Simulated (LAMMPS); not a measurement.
LAMMPS input (classical MD, pair style edip, file Si.edip):

```
units metal
atom_style atomic
atom_modify map array
boundary p p p
read_data cell.data
replicate 6 6 6
pair_style edip
pair_coeff * * Si.edip Si
mass 1 28.0850
neighbor 1.5 bin
neigh_modify every 1 delay 0 check yes one 6000 page 200000
timestep 0.001
compute xu all property/atom xu yu zu
thermo_style custom step temp pe etotal enthalpy press vol lx ly lz
thermo_modify norm no flush no
thermo 1000
fix br all box/relax aniso 0 vmax 0.001
min_style cg
minimize 0 0.0001 3000 15000
unfix br
velocity all create 843.5 9567945 dist gaussian mom yes
fix md0 all npt temp 843.5 2699.2 0.1 iso 30000 30000 1.0 drag 2.0
run 3000
unfix md0
fix md0 all npt temp 2699.2 2699.2 0.1 iso 30000 30000 1.0 drag 2.0
run 2000
unfix md0
fix md0 all npt temp 2699.2 2699.2 0.1 iso 30000 30000 1.0
run 6000
unfix md0
fix md0 all nvt temp 2699.2 1350 0.1
run 4000
unfix md0
fix md0 all npt temp 1350 1350 0.1 iso 0 0 1.0 drag 1.0
run 10000
unfix md0
fix md0 all npt temp 1350 1350 0.1 iso 0 0 1.0
run 30000
unfix md0
change_box all x final 0 32.59259 y final 0 32.59259 z final 0 32.59259 remap units box
fix md0 all nvt temp 1350 1350 0.1
run 3000
unfix md0
fix vis all ave/time 2 1 2 c_thermo_press[*] file press.txt
fix md0 all nvt temp 1350 1350 1.0
run 60000
unfix md0
unfix vis
fix md0 all nve
run 8000
unfix md0
```

cell.data:

```
Si8

8 atoms
1 atom types

0 5.431000 xlo xhi
0 5.431000 ylo yhi
0 5.431000 zlo zhi

Masses

1 28.0850 # Si

Atoms # atomic

1 1 0.000000 0.000000 2.715500
2 1 1.357750 4.073250 1.357750
3 1 0.000000 2.715500 0.000000
4 1 1.357750 1.357750 4.073250
5 1 2.715500 0.000000 0.000000
6 1 4.073250 4.073250 4.073250
7 1 2.715500 2.715500 2.715500
8 1 4.073250 1.357750 1.357750
```

End of the log (thermodynamic rows thinned):

```
# run of 60000 steps: all nvt temp 1350 1350 1.0
   Step         temp           pe       etotal        press          vol           lx           ly           lz
  58102      1378.92     -7106.02      -6798.2     -1613.72      34622.4      32.5926      32.5926      32.5926
  60502      1329.58     -7114.82     -6818.01      -4566.8      34622.4      32.5926      32.5926      32.5926
  62902      1382.56     -7113.03     -6804.39     -2188.95      34622.4      32.5926      32.5926      32.5926
  65302      1326.85     -7101.22     -6805.02     -5016.72      34622.4      32.5926      32.5926      32.5926
  67702      1369.45     -7118.32     -6812.61      2943.57      34622.4      32.5926      32.5926      32.5926
  70102      1373.91     -7101.33     -6794.63     -4220.46      34622.4      32.5926      32.5926      32.5926
  72502      1350.43     -7088.14     -6786.68      1773.13      34622.4      32.5926      32.5926      32.5926
  74902      1314.03     -7097.09     -6803.76     -2155.62      34622.4      32.5926      32.5926      32.5926
  77302      1327.12      -7096.5     -6800.24     -459.079      34622.4      32.5926      32.5926      32.5926
  79702      1354.06     -7091.58     -6789.31      668.955      34622.4      32.5926      32.5926      32.5926
  82102      1315.35     -7105.25     -6811.62      851.884      34622.4      32.5926      32.5926      32.5926
  84502      1357.55     -7098.39     -6795.34     -2971.13      34622.4      32.5926      32.5926      32.5926
  86902      1369.02      -7084.2     -6778.59     -4355.07      34622.4      32.5926      32.5926      32.5926
  89302      1349.53     -7090.37     -6789.11      2648.52      34622.4      32.5926      32.5926      32.5926
  91702      1356.11     -7091.76     -6789.03     -1530.37      34622.4      32.5926      32.5926      32.5926
  94102      1367.16     -7080.44     -6775.25     -3145.64      34622.4      32.5926      32.5926      32.5926
  96502      1337.48     -7100.73     -6802.16       4869.8      34622.4      32.5926      32.5926      32.5926
  98902      1357.14     -7108.43     -6805.47      4646.44      34622.4      32.5926      32.5926      32.5926
 101302      1324.01     -7084.72     -6789.16     -469.288      34622.4      32.5926      32.5926      32.5926
 103702      1347.32     -7109.88     -6809.11      3707.62      34622.4      32.5926      32.5926      32.5926
 106102      1351.38     -7117.71     -6816.04       1022.4      34622.4      32.5926      32.5926      32.5926
 108502      1334.74     -7101.46      -6803.5     -2568.91      34622.4      32.5926      32.5926      32.5926
 110902      1342.58     -7123.26     -6823.56      1262.38      34622.4      32.5926      32.5926      32.5926
 113302      1386.26     -7111.96      -6802.5     -270.913      34622.4      32.5926      32.5926      32.5926
 115702      1327.31     -7114.05     -6817.75     -4566.28      34622.4      32.5926      32.5926      32.5926
# run of 8000 steps: all nve
   Step         temp           pe       etotal        press          vol           lx           ly           lz
 118006      1297.59     -7116.85     -6827.19      1039.37      34622.4      32.5926      32.5926      32.5926
 118326      1296.34     -7116.57     -6827.19       3708.4      34622.4      32.5926      32.5926      32.5926
 118646      1308.83     -7119.36     -6827.19      258.422      34622.4      32.5926      32.5926      32.5926
 118966      1312.83     -7120.26      -6827.2      6202.33      34622.4      32.5926      32.5926      32.5926
 119286      1302.03     -7117.85     -6827.19      4250.62      34622.4      32.5926      32.5926      32.5926
 119606      1304.57     -7118.42     -6827.19      1744.41      34622.4      32.5926      32.5926      32.5926
 119926      1309.18     -7119.44     -6827.19      798.281      34622.4      32.5926      32.5926      32.5926
 120246      1296.45     -7116.59     -6827.18      -942.46      34622.4      32.5926      32.5926      32.5926
 120566      1294.41     -7116.15      -6827.2      5292.57      34622.4      32.5926      32.5926      32.5926
 120886      1311.24     -7119.91     -6827.19      1641.99      34622.4      32.5926      32.5926      32.5926
 121206      1329.37     -7123.95     -6827.19     -417.076      34622.4      32.5926      32.5926      32.5926
 121526       1320.3     -7121.92     -6827.18     -4436.29      34622.4      32.5926      32.5926      32.5926
 121846      1335.59     -7125.36     -6827.21     -141.982      34622.4      32.5926      32.5926      32.5926
 122166      1342.83     -7126.97     -6827.21      1231.64      34622.4      32.5926      32.5926      32.5926
 122486      1360.06     -7130.81      -6827.2     -273.403      34622.4      32.5926      32.5926      32.5926
 122806      1354.99     -7129.68      -6827.2      2090.85      34622.4      32.5926      32.5926      32.5926
 123126       1336.3      -7125.5     -6827.19      2982.38      34622.4      32.5926      32.5926      32.5926
 123446      1322.64     -7122.45     -6827.19     -372.768      34622.4      32.5926      32.5926      32.5926
 123766      1310.72     -7119.78     -6827.19      995.596      34622.4      32.5926      32.5926      32.5926
 124086      1344.87     -7127.41     -6827.19     -2299.65      34622.4      32.5926      32.5926      32.5926
 124406      1349.34     -7128.41      -6827.2     -1871.15      34622.4      32.5926      32.5926      32.5926
 124726      1361.71     -7131.18      -6827.2      1300.48      34622.4      32.5926      32.5926      32.5926
 125046      1348.81     -7128.29     -6827.19     -3807.61      34622.4      32.5926      32.5926      32.5926
 125366      1324.54     -7122.87     -6827.19     -966.312      34622.4      32.5926      32.5926      32.5926
 125686      1334.69     -7125.13     -6827.19      4446.51      34622.4      32.5926      32.5926      32.5926
```

| Property | Value |
|---|---|
| state found | liquid (supercooled: melted hot, then cooled to 1350 K, below silicon's melting point) |
| density | 2.330 ± 0.002 g/cm³ |
| volume per atom | 20.02 ± 0.01 Å³ |
| enthalpy per atom | -3.937 ± 0.002 eV |
| first peak of g(r) | 2.44 Å, height 3.8 |
| coordination number | 4.36 (counted to 2.82 Å) |

These are values of the EDIP model, which was fitted to solid silicon. Real liquid silicon is denser than the crystal and more highly coordinated than this.
